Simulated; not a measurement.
**Zone-centre phonon calculation of the (110) slab of FeAl (cut from a parent of space group no. 221; 10 atoms in the cell) at several settings**

```
CELL_PARAMETERS angstrom
      2.84976     0.00000     0.00000
      0.00000     4.03017     0.00000
      0.00000     0.00000    20.23070
ATOMIC_POSITIONS crystal
  Al 0.50000 0.09615 0.29658
  Al 0.50000 0.59615 0.39829
  Al 0.50000 0.09615 0.50000
  Al 0.50000 0.59615 0.60171
  Al 0.50000 0.09615 0.70342
  Fe 0.00000 0.59615 0.29658
  Fe 0.00000 0.09615 0.39829
  Fe 0.00000 0.59615 0.50000
  Fe 0.00000 0.09615 0.60171
  Fe 0.00000 0.59615 0.70342
```

Base: PBE, PAW files. Its settings: basis.ecutwfc = 420 eV; kpoints.mp_grid.grid = 11 8 1; hamiltonian.xc = pbe; hamiltonian.pseudopotentials = {kind: paw} (the program's default PAW files); scf.occupations.method = fermi_dirac; scf.occupations.width = 0.1 eV.

Each line gives the change from the base single point and the result:

- kpoints.mp_grid.grid: 11 8 1 → 6 5 1; phonons.method: default → dfpt: zone-centre frequencies (cm⁻¹; negative means imaginary) 0, 0, 0, 48, 67, 77, 82, 93, 112, 116, 143, 145, 191, 202, 237, 249, 254, 282, 284, 305, 317, 320, 322, 339, 357, 358, 360, 368, 379, 394.
- scf.convergence.dr2_threshold: default (1e-07 eV in the single point, 1e-11 eV in the phonon run above) → 0.0001 eV; phonons.method: default → dfpt: zone-centre frequencies (cm⁻¹; negative means imaginary) 0, 0, 0, 49, 67, 77, 83, 93, 109, 117, 144, 144, 192, 202, 239, 248, 256, 283, 285, 305, 318, 320, 321, 338, 357, 358, 361, 369, 380, 394.

The starting cell has typed, rounded lattice constants, without a prior relaxation at this level. The slab is cut from that crystal, and its faces are unrelaxed. Its lattice was rescaled in the plane by a random factor within 2.5 % of one. Spin polarisation is off, so the frequencies are those of the non-magnetic state, although PBE makes bulk FeAl ferromagnetic.

The frequencies belong to this unrelaxed cell. The slab is metallic, so no LO-TO splitting is expected.

Left out of this page: 1 run of the series outside the window shown, repeating another row's setting, or not comparable.

Keys are those of the program.
